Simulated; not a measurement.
## What V → Si does to VO2

Base system: VO2 in the rutile structure (space group P4_2/mnm, No. 136; a = 4.540 Å, c = 2.830 Å; ferromagnetic).

It is then changed as follows: every V is replaced by Si, then cell and atoms are relaxed.

All numbers come from r2SCAN/PAW, no spin-orbit coupling. k-mesh 8×8×12 (Γ-centred); smearing 0.05 eV (Fermi–Dirac), for the changed cell.

* **Density**: 4.27 g/cm³ (base 4.72 g/cm³)
* **c/a ratio**: 0.638 (base 0.623)
* **Space group**: P4_2/mnm (No. 136) (base P4_2/mnm (No. 136))
* **Shortest interatomic distance**: 1.760 Å (base 1.910 Å)
* **Band gap**: 6.51 eV (base zero)
* **Electron mass**: 0.38 mₑ along c, 0.48 mₑ across (at Γ)
* **Hole mass**: 1.7 mₑ along c, 1.1 mₑ across (at Γ)
* **Valence-band top at Γ (three highest levels, from the VBM)**: 0.00, -0.88, -0.88 eV

Final structure:

```
SiO2
1.0
    4.18515     0.00000     0.00000
    0.00000     4.18515     0.00000
    0.00000     0.00000     2.66884
Si O
2 4
Direct
  0.00000   0.00000   0.00000
  0.50000   0.50000   0.50000
  0.30610   0.30610   0.00000
  0.80610   0.19390   0.50000
  0.19390   0.80610   0.50000
  0.69390   0.69390   0.00000
```

Other magnetic orders, which the real material may have, were not ruled out. Masses are band curvatures over ±0.01 Å⁻¹ around the edge. No phonon test of stability was made. No Hubbard U is applied, and correlation can decide whether such a compound is a metal.
